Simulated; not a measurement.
# What strain tensor (xx, yy, zz, yz, xz, xy) = (+0.55, −1.08, +0.08, −1.56, −0.49, +1.13) % does to ZrN

Base system: ZrN in the rock salt structure (space group Fm-3m, No. 225; a = 4.595 Å; relaxed with 0.1 eV smearing). Axes: x, y, z lie along the cube axes.

It is then changed as follows: strain tensor (xx, yy, zz, yz, xz, xy) = (+0.55, −1.08, +0.08, −1.56, −0.49, +1.13) %; the atoms relax in the strained cell.

Level of theory: PBE/PAW, no SOC. Settings: 22×22×22 k-points, 0.1 eV Fermi–Dirac smearing.

Volume per atom: 12.07 Å³ (base 12.13 Å³)
Space group: P-1 (No. 2) (base Fm-3m (No. 225))
Shortest interatomic distance: 2.273 Å (base 2.298 Å)
Energy relative to the base (free energy F): +9.9 meV/atom
Band gap: zero (base zero)
Stress (xx, yy, zz, yz, xz, xy; compression positive): (-1.7, 5.5, 0.3, 3.9, 1.2, -2.8) GPa

Final structure:

```
CELL_PARAMETERS angstrom
      0.01459     2.23689     2.26354
      2.29892    -0.00999     2.28812
      2.33603     2.29858    -0.04710
ATOMIC_POSITIONS crystal
  N  0.00000 0.00000 0.00000
  Zr 0.50000 0.50000 0.50000
```

Whether these cells are dynamically stable was not tested. All final runs are without spin polarisation. An odd electron count without spin: ZrN.
